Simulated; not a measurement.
## Habitual settings against a tight run: WS₂ (P1, 6 atoms in the cell)

Self-consistent single point.

```yaml
crystal:
  lattice:
    - [3.18422, 0.00000, 0.00000]
    - [-1.59211, 2.75761, 0.00000]
    - [0.00000, 0.00000, 12.97828]
  atoms:
    - { symbol: W, position: [0.34252, 0.67243, 0.24466] }
    - { symbol: W, position: [0.64024, 0.33224, 0.75306] }
    - { symbol: S, position: [0.34467, 0.66901, 0.63172] }
    - { symbol: S, position: [0.66795, 0.32131, 0.36986] }
    - { symbol: S, position: [0.67050, 0.34541, 0.13110] }
    - { symbol: S, position: [0.33412, 0.65960, 0.86961] }
```

Method of the run: LDA (PW92), PAW files made with PBE (plane waves).

Base settings: basis.ecutwfc = 30.9 Ry; kpoints.mp_grid.grid = 10 10 2; hamiltonian.xc = lda; hamiltonian.pseudopotentials = {kind: paw} (the program's default PAW files); scf.occupations.method = gaussian; scf.occupations.width = 0.0037 Ry.

Tight run (finer mesh or higher cutoff; not a proven limit): basis.ecutwfc: 30.9 Ry → 43.4 Ry; kpoints.mp_grid.grid: 10 10 2 → 14 14 3; scf.convergence.dr2_threshold: default (1e-07 eV) → 1e-09 eV. It gave top of the valence band (on the code's own zero) 10.28 eV; gap on the k-point mesh 1.04 eV; pressure -3.62 GPa; largest force (vector length) 2.456 eV/Å.

Quick runs, as changes from the base:
- A: the base itself
- B: basis.ecutwfc: 30.9 Ry → 15.4 Ry; kpoints.mp_grid.grid: 10 10 2 → 2 2 2; hamiltonian.xc: lda → pbesol; scf.occupations.method: gaussian → fermi_dirac; scf.occupations.width: 0.0037 Ry → 0.02 Ry; kpoints.mp_grid.shift: default → 0.5 0.5 0.5 [PBEsol]
- C: basis.ecutwfc: 30.9 Ry → 24.6 Ry; kpoints.mp_grid.grid: 10 10 2 → 2 2 2
- D: basis.ecutwfc: 30.9 Ry → 15.4 Ry; kpoints.mp_grid.grid: 10 10 2 → 4 4 4; kpoints.mp_grid.shift: default → 0.5 0.5 0.5
- E: basis.ecutwfc: 30.9 Ry → 24.6 Ry; kpoints.mp_grid.grid: 10 10 2 → 6 6 6; scf.occupations.method: gaussian → fermi_dirac; scf.occupations.width: 0.0037 Ry → 0.02 Ry
- F: basis.ecutwfc: 30.9 Ry → 18.4 Ry; kpoints.mp_grid.grid: 10 10 2 → 3 3 3; kpoints.mp_grid.shift: default → 0.5 0.5 0.5

Energies are extrapolated to zero smearing width, which holds to low order in the width alone.

Dashes: energy of B, another energy zero; gap of E, left out as unsure on this mesh or at this smearing.

Gaps are read on each run's own mesh, which may miss the band edges.

† marks runs with another functional, U, potentials or spin treatment: their distance from the tight run is not a convergence error alone.

The count of work is k-points × plane waves × bands × iterations; it is no time. 

Pressures in the table are the program's without its Pulay estimate, at a fixed set of plane waves; the tight run's value above holds the estimate.

The starting cell comes from a database of computed structures (which also holds hypothetical and non-ambient phases and stackings), without a prior relaxation at this level. Its atoms were displaced at random from the sites of space group no. 194. Spin-orbit coupling is off. In the base run, with a pressure of about -4 GPa the cell is away from its equilibrium volume at this level. In the base run, forces exceed 1 eV/Å.

```tsv
run	energy less tight (meV/atom)	pressure less tight (GPa)	largest miss in a force vector (eV/Å)	gap on the mesh less tight (eV)	count of work / tight
A	1.3	-0.04	0.001	0.044	0.18
B†	–	-33.83	1.549	1.573	0.0026
C	361.9	2.28	1.044	0.497	0.011
D	849.8	-35.10	0.180	0.634	0.019
E	14.2	-0.31	0.075	–	0.16
F	200.1	-10.17	0.347	0.768	0.0094
```

Among the runs at the tight run's level, the energy misses run from 1.3 to 849.8 meV/atom.

Left out of this page: 2 runs of the series with a known weakness of the program.

Keys are those of the program.
